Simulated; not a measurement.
MgSe (P6₃mc, No. 186, 4 atoms in the cell; start mp-1018040; a measured phase of this formula has another space group)

Level of theory: G0W0@PBEsol+SOC (plane waves, hard PAW, contour deformation, complete-basis limit, spin–orbit shift from PBEsol).

Run with largest k mesh 6×6×2 (not extrapolated in the mesh).

Cell (relaxed with PBEsol):

```cif
data_Mg2Se2
_chemical_formula_sum 'Mg2 Se2'
_space_group_name_H-M_alt 'P63mc'
_space_group_IT_number 186
_space_group_name_Hall 'P 6c -2c'
_cell_length_a 4.21886
_cell_length_b 4.21886
_cell_length_c 6.78479
_cell_angle_alpha 90.000
_cell_angle_beta 90.000
_cell_angle_gamma 120.000
loop_
_atom_site_label
_atom_site_type_symbol
_atom_site_symmetry_multiplicity
_atom_site_Wyckoff_symbol
_atom_site_fract_x
_atom_site_fract_y
_atom_site_fract_z
_atom_site_occupancy
Mg1 Mg 2 b 0.66667 0.33333 0.49770 1
Se1 Se 2 b 0.33333 0.66667 0.37730 1
```

| Item | Result |
|---|---|
| band gap | 4.05 eV |

Note: spin–orbit coupling enters as the shift of the gap found with a semilocal functional.

The computed numbers hold no vibrational or temperature effects.

Computing time: around 4 core-hours (rough).

A start named mp-… is a Materials Project structure, which need not be a measured phase.
